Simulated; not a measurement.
An input (PBE, PAW, cutoff 420 eV, no spin-orbit coupling, earlier PAW set):

Input:
```yaml
crystal:
  lattice:
    - [3.6420340034, 0, 0]
    - [0, 3.6420340034, 0]
    - [0, 0, 22.7259208233]
  atoms:
    - { symbol: Li, position: [0.25, -0.25, 0.3300196308] }
    - { symbol: Cl, position: [0.75, 0.25, 0.3300196308] }
    - { symbol: Li, position: [0.75, -0.75, 0.4433398769] }
    - { symbol: Cl, position: [1.25, -0.25, 0.4433398769] }
    - { symbol: Li, position: [1.25, -1.25, 0.5566601231] }
    - { symbol: Cl, position: [1.75, -0.75, 0.5566601231] }
    - { symbol: Li, position: [1.75, -1.75, 0.6699803692] }
    - { symbol: Cl, position: [2.25, -1.25, 0.6699803692] }
basis: { ecutwfc: 420, ecutrho_ratio: 4, xc_grid: 2, fft_grid_basis: typed }
kpoints: { mp_grid: { grid: [9, 9, 1] } }
hamiltonian:
  xc: pbe
  dispersion: none
  pseudopotentials: { paw: { folder: ./paw }, kind: paw }
scf: { occupations: { method: fermi_dirac, width: 0.05 }, convergence: { dr2_threshold: 0.0000000008 } }
relax: { f_tol: 0.01, max_steps: 50 }
output: { forces: true, stress: true }
checkpoint: { write: state.ck, write_every: 1000 }
```

Problem. Which symmetry and how many k-points will the program report, and about how many plane waves at Γ?

Solution. Space group P4/nmm (ITA 129) with 16 operations, k-points 15 of 81, and 5843 plane waves at Γ.

No phonon test of stability was made. The cell was made from LiCl in the rock salt structure (space group Fm-3m, No. 225) by this change: a free-standing slab of 4 layers (8 atoms, 2 a layer) is cut normal to the z axis, with 15 Å of vacuum and the in-plane cell held at bulk.
